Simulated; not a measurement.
For HfSi (model structure, started from the CsCl type, Pm-3m, No. 221, 2 atoms in the cell), PBE-D3(BJ) (plane waves, PAW) gives:

```
Quantity                   Result
-------------------  ------------
lattice parameter a       3.250 Å
cohesive energy      6.19 eV/atom
```

Question: What does r²SCAN+rVV10 (PAW) give for the same quantities?

Answer: 
- lattice constant a: 3.263 Å (goes up by 0.4 %)
- cohesive energy: 5.97 eV/atom (drops by 0.22 eV/atom)

Changes are worked out from the printed values.

Unless a cell is named, each level is at its own relaxed cell (PBE-D3(BJ) 17.16, r²SCAN+rVV10 17.37 Å³/atom).

Levels without +SOC leave out spin–orbit coupling, which shifts energies and cells of such heavy elements.

The program's density-functional and Hartree–Fock values are scalar-relativistic unless marked +SOC, with PAW data made under PBE.

A model structure was made by putting elements into a prototype or built by hand; it is no filed structure, need not be a known phase, and can be a saddle point held by its symmetry.
